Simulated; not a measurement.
Defect migration in beta Ga2O3: interstitial Ag, charge state +1. All values below come from PBE, PAW (plane waves to 420 eV).

Settings: 120 host sites, the relaxed PBE lattice, the Γ point alone, smearing 0.01 eV, spin-restricted, no image-charge correction. Static, classical nuclei. The charge state is imposed; whether it is stable for some Fermi level was not computed. Sites that were not tried may lie lower.

Barriers: single points on a 2×2×2 k-point mesh shifted by half a step at the bands' geometries (they differ from the bands' own by up to 0.05 eV, and are uncertain by about as much).

The step: several atoms move together, Ag the farthest; the atom moves 1.56 Å along (0.00, 0.51, 0.00) of the unit cell; the moving atom starts with neighbours 2 Ga at 2.55; 2 O at 2.02 Å and ends with 2 Ga at 2.55; 2 O at 2.02 Å.

Problem. What migration barrier of this step does PBE, PAW give?

Solution. 14 kJ/mol, the same both ways. At the saddle the moving atom has neighbours Ga at 2.54, 2 Ga at 2.63; O at 2.05, 2 O at 2.23, O at 2.64 Å. The saddle point's order was not checked, and it lies on a symmetry element of the cell, where a band can be held.
